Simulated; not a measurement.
Short convergence ladders for a (001) slab of NaF (cut from a parent of space group no. 225; 8 atoms in the cell)

```
CELL_PARAMETERS angstrom
      3.28373     0.00000     0.00000
     -3.28373     3.28373     0.00000
      0.00000     0.00000    20.96580
ATOMIC_POSITIONS crystal
  F  0.00000 0.50000 0.44462
  F  0.00000 0.00000 0.33388
  F  0.00000 0.50000 0.66612
  F  0.00000 0.00000 0.55537
  Na 0.00000 0.00000 0.44462
  Na 0.00000 0.50000 0.33388
  Na 0.00000 0.00000 0.66612
  Na 0.00000 0.50000 0.55537
```

Base method: PBE (plane waves, PAW).

Base settings: basis.ecutwfc = 420 eV; kpoints.mp_grid.grid = 10 10 1; hamiltonian.xc = pbe; hamiltonian.pseudopotentials = {kind: paw} (the program's default PAW files); scf.occupations.method = fermi_dirac; scf.occupations.width = 0.01 eV.

The count of work is k-points × plane waves × bands × iterations; it is no time. Core times come from one kind of shared machine, to one figure; runs under 30 s give none.

**The vacuum**

The mesh stays at the base's, so the ladder's end is converged at best in this setting alone.

Only quantities that move along the ladder and can be compared are tabulated.

```csv
vacuum between outermost atoms (Å),free energy less the last step's (meV/atom),largest difference of a force vector from the last step's (eV/Å),gap on the mesh (eV),count of work / last
3.0,-22.54,0.183,5.855,0.24
4.0,-4.25,0.040,5.397,0.26
5.0,-0.71,0.007,5.236,0.29
6.0,-0.13,0.001,5.240,0.26
7.0,-0.01,0.000,5.318,0.28
8.0,-0.01,0.000,5.407,0.30
10.0,0.00,0.000,5.528,0.40
12.0,-0.01,0.000,5.581,0.51
14.0,0.01,0.000,5.602,0.57
17.0,0.01,0.000,5.612,0.57
20.0,0.00,0.000,5.614,0.73
25.0,-0.01,0.000,5.614,0.87
30.0,0.00,0.000,5.614,1.0
```

Smallest vacuum between outermost atoms (Å) that holds the gap on the mesh within 0.05 eV of the last step, with all finer ones: 12.0; the step before is off by 0.087 eV.

Smallest vacuum between outermost atoms (Å) that holds the forces within 0.02 eV/Å of the last step, with all finer ones: 5.0, at 0.29 of the last step's count of work; the step before is off by 0.040 eV/Å.

Smallest vacuum between outermost atoms (Å) that holds the free energy within 5 meV/atom of the last step, with all finer ones: 4.0, at 0.26 of the last step's count of work; the step before is off by 23 meV/atom.

**The plane-wave cutoff**

The mesh stays at the base's, so the ladder's end is converged at best in this setting alone.

Only quantities that move along the ladder and can be compared are tabulated.

| basis.ecutwfc | free energy less the last step's (meV/atom) | largest difference of a force vector from the last step's (eV/Å) | gap on the mesh (eV) | count of work / last |
|---|---|---|---|---|
| 210 eV | 5194.55 | 0.343 | 5.542 | 0.14 |
| 250 eV | 1673.05 | 0.068 | 5.568 | 0.16 |
| 295 eV | 411.16 | 0.014 | 5.628 | 0.21 |
| 355 eV | 49.97 | 0.002 | 5.594 | 0.27 |
| 420 eV | 3.29 | 0.000 | 5.602 | 0.36 |
| 505 eV | 0.91 | 0.000 | 5.603 | 0.46 |
| 630 eV | 0.38 | 0.000 | 5.602 | 0.65 |
| 840 eV | 0.00 | 0.000 | 5.602 | 1.0 |

Coarsest basis.ecutwfc that holds the gap on the mesh within 0.05 eV of the last step, with all finer ones: 250 eV, at 0.16 of the last step's count of work; the step before is off by 0.060 eV.

Coarsest basis.ecutwfc that holds the free energy within 5 meV/atom of the last step, with all finer ones: 420 eV, at 0.36 of the last step's count of work; the step before is off by 50 meV/atom.

Coarsest basis.ecutwfc that holds the forces within 0.01 eV/Å of the last step, with all finer ones: 355 eV, at 0.27 of the last step's count of work; the step before is off by 0.014 eV/Å.

**The depth of the relaxed slab**

On the (001) slab of NaF (cut from a parent of space group no. 225; 4 atoms in the cell), and deeper slabs.

In this ladder: relax = atoms; relax.f_tol = 0.02 eV/Å.

The mesh stays at the base's, so the ladder's end is converged at best in this setting alone.

Only quantities that move along the ladder and can be compared are tabulated.

| atoms | gap on the mesh (eV) | relaxation steps | core time / last (rough) |
|---|---|---|---|
| 4 | 5.551 | 3 | – |
| 12 | 5.728 | 3 | 0.4 |
| 16 | 5.742 | 3 | 0.9 |
| 20 | 5.747 | 3 | 1 |

Smallest size that holds the gap on the mesh within 0.1 eV of the last step, with all finer ones: 12, at about 0.4 of the last step's time; the step before is off by 0.20 eV.

On the base run: the starting cell has typed, rounded lattice constants, without a prior relaxation at this level. The slab is cut from that crystal, and its faces are unrelaxed. Its lattice was rescaled by up to half a per cent. Spin polarisation is off, though cut faces can carry moments; a gap of a slab can lie between surface states.

Keys are those of the program.
